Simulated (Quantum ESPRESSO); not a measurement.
Worked example: self-consistent single point of the (100) slab of Be (cut from a parent of space group no. 194; 8 atoms in the cell) in Quantum ESPRESSO

Computed with PBE, PSlibrary ultrasoft (PBE) pseudopotentials (plane waves; Quantum ESPRESSO).

This input was run:

```fortran
&control
   calculation = 'scf'
   prefix = 'scf'
   outdir = './tmp'
   pseudo_dir = './'
   tprnfor = .true.
   tstress = .true.
/
&system
   ibrav = 0
   nat = 8
   ntyp = 1
   ecutwfc = 40
   ecutrho = 240
   occupations = 'smearing'
   smearing = 'methfessel-paxton'
   degauss = 0.0147
/
&electrons
   conv_thr = 1e-10
   mixing_beta = 0.3
/
ATOMIC_SPECIES
Be     9.0122  Be.pbe-n-rrkjus_psl.1.0.0.UPF
CELL_PARAMETERS angstrom
   2.3150580000     0.0000000000     0.0000000000
   0.0000000000     3.6534450000     0.0000000000
   0.0000000000     0.0000000000    22.5379000000
ATOMIC_POSITIONS crystal
Be    0.5000000000    0.7500000000    0.3549580000
Be    0.0000000000    0.2500000000    0.3839670000
Be    0.0000000000    0.7500000000    0.4419840000
Be    0.5000000000    0.2500000000    0.4709930000
Be    0.5000000000    0.7500000000    0.5290070000
Be    0.0000000000    0.2500000000    0.5580160000
Be    0.0000000000    0.7500000000    0.6160330000
Be    0.5000000000    0.2500000000    0.6450420000
K_POINTS automatic
16 10 1  0 0 0
```

Output (repeated stretches shortened):

```
     Message from routine setup:
     using ibrav=0 with symmetry is DISCOURAGED, use correct ibrav instead
     G-vector sticks info
     --------------------
     sticks:   dense  smooth     PW     G-vecs:    dense   smooth      PW
     Sum         575     383    119                80701    43997    7967

     bravais-lattice index     =            0
     lattice parameter (alat)  =       4.3748  a.u.
     unit-cell volume          =    1286.3955 (a.u.)^3
     number of atoms/cell      =            8
     number of atomic types    =            1
     number of electrons       =        16.00
     number of Kohn-Sham states=           12
     kinetic-energy cutoff     =      40.0000  Ry
     charge density cutoff     =     240.0000  Ry
     scf convergence threshold =      1.0E-10
     mixing beta               =       0.3000
     number of iterations used =            8  plain     mixing
     Exchange-correlation= PBE
                           (   1   4   3   4   0   0   0)

     crystal axes: (cart. coord. in units of alat)
               a(1) = (   1.000000   0.000000   0.000000 )
               a(2) = (   0.000000   1.578122   0.000000 )
               a(3) = (   0.000000   0.000000   9.735350 )

     reciprocal axes: (cart. coord. in units 2 pi/alat)
               b(1) = (  1.000000  0.000000  0.000000 )
               b(2) = (  0.000000  0.633664  0.000000 )
               b(3) = (  0.000000  0.000000  0.102718 )

     ./Be.pbe-n-rrkjus_psl.1.0.0.UPF
     Pseudo is Ultrasoft + core correction, Zval =  2.0
     Using radial grid of 1041 points,  4 beta functions with:
     Q(r) pseudized with 0 coefficients

     atomic species   valence    mass     pseudopotential
     Be                2.00     9.01220     Be( 1.00)

      8 Sym. Ops., with inversion, found ( 4 have fractional translation)

   Cartesian axes

     site n.     atom                  positions (alat units)
         1        Be     tau(   1) = (   0.5000000   1.1835918   3.4556404  )
         2        Be     tau(   2) = (   0.0000000   0.3945306   3.7380531  )
         3        Be     tau(   3) = (   0.0000000   1.1835918   4.3028690  )
         4        Be     tau(   4) = (   0.5000000   0.3945306   4.5852817  )
         5        Be     tau(   5) = (   0.5000000   1.1835918   5.1500683  )
         6        Be     tau(   6) = (   0.0000000   0.3945306   5.4324811  )
         7        Be     tau(   7) = (   0.0000000   1.1835918   5.9972969  )
         8        Be     tau(   8) = (   0.5000000   0.3945306   6.2797097  )

     number of k points=    54  Methfessel-Paxton smearing, width (Ry)=  0.0147
                       cart. coord. in units 2pi/alat
        k(    1) = (   0.0000000   0.0000000   0.0000000), wk =   0.0125000
        k(    2) = (   0.0000000   0.0633664   0.0000000), wk =   0.0250000
        k(    3) = (   0.0000000   0.1267329   0.0000000), wk =   0.0250000
   [... 51 lines left out ...]

     Dense  grid:    80701 G-vectors     FFT dimensions: (  24,  36, 216)

     Smooth grid:    43997 G-vectors     FFT dimensions: (  18,  30, 180)

     Initial potential from superposition of free atoms

     starting charge      15.9988, renormalised to      16.0000

     negative rho (up, down):  6.965E-06 0.000E+00

     Self-consistent Calculation

     iteration #  1     ecut=    40.00 Ry     beta= 0.30
     Davidson diagonalization with overlap
     ethr =  1.00E-02,  avg # of iterations =  2.7

     total energy              =     -21.09069234 Ry
     estimated scf accuracy    <       0.59321412 Ry

     iteration #  2     ecut=    40.00 Ry     beta= 0.30
     Davidson diagonalization with overlap
     ethr =  3.71E-03,  avg # of iterations =  3.1

     total energy              =     -21.20197682 Ry
     estimated scf accuracy    <       0.90917099 Ry

     iteration #  3     ecut=    40.00 Ry     beta= 0.30
     Davidson diagonalization with overlap
     ethr =  3.71E-03,  avg # of iterations =  1.2

     total energy              =     -21.30132733 Ry
     estimated scf accuracy    <       0.02078260 Ry

   [... 17 blocks of this kind left out ...]

     iteration # 21     ecut=    40.00 Ry     beta= 0.30
     Davidson diagonalization with overlap
     ethr =  1.80E-12,  avg # of iterations =  1.1

     negative rho (up, down):  5.876E-06 0.000E+00

     total energy              =     -21.32402046 Ry
     estimated scf accuracy    <          1.6E-10 Ry

     iteration # 22     ecut=    40.00 Ry     beta= 0.30
     Davidson diagonalization with overlap
     ethr =  1.02E-12,  avg # of iterations =  1.6

     negative rho (up, down):  5.884E-06 0.000E+00

     End of self-consistent calculation

          k = 0.0000 0.0000 0.0000 (  5505 PWs)   bands (ev):

   -10.6715  -9.4107  -7.5320  -4.7914  -3.8969  -3.1550  -2.4275  -0.2752
    -0.2659   0.9178   1.1107   2.2603

          k = 0.0000 0.0634 0.0000 (  5502 PWs)   bands (ev):

   -10.5879  -9.3275  -7.4511  -4.7324  -4.4019  -3.1890  -2.8983  -1.1824
     0.2041   1.2053   1.6321   2.2849

   [... 52 blocks of this kind left out ...]

     the Fermi energy is    -0.2060 ev

!    total energy              =     -21.32402046 Ry
     estimated scf accuracy    <          1.7E-11 Ry
     smearing contrib. (-TS)   =      -0.00013837 Ry
     internal energy E=F+TS    =     -21.32388209 Ry

     The total energy is F=E-TS. E is the sum of the following terms:
     one-electron contribution =    -304.59782096 Ry
     hartree contribution      =     155.73088293 Ry
     xc contribution           =     -12.70922089 Ry
     ewald contribution        =     140.25227682 Ry

     convergence has been achieved in  22 iterations

     negative rho (up, down):  5.884E-06 0.000E+00

     Forces acting on atoms (cartesian axes, Ry/au):

     atom    1 type  1   force =     0.00000000    0.00000000    0.02052325
     atom    2 type  1   force =     0.00000000    0.00000000   -0.01222772
     atom    3 type  1   force =     0.00000000    0.00000000    0.00875067
     atom    4 type  1   force =     0.00000000    0.00000000   -0.01851426
     atom    5 type  1   force =     0.00000000    0.00000000    0.01851426
     atom    6 type  1   force =     0.00000000    0.00000000   -0.00875067
     atom    7 type  1   force =     0.00000000    0.00000000    0.01222772
     atom    8 type  1   force =     0.00000000    0.00000000   -0.02052325

     Total force =     0.044499     Total SCF correction =     0.000006

     negative rho (up, down):  5.884E-06 0.000E+00
          total   stress  (Ry/bohr**3)                   (kbar)     P=      -30.83
  -0.00023414   0.00000000   0.00000000          -34.44        0.00        0.00
   0.00000000  -0.00029296   0.00000000            0.00      -43.10        0.00
   0.00000000   0.00000000  -0.00010172            0.00        0.00      -14.96

   JOB DONE.
```

The run converged in 22 iterations.

The starting cell comes from a database of computed structures (which also holds hypothetical and non-ambient phases and stackings), without a prior relaxation at this level. The slab is cut from that crystal, and its faces are unrelaxed. Its lattice was rescaled in the plane by a random factor within 2.5 % of one.

Cost on one core of a shared machine: roughly 2 min.
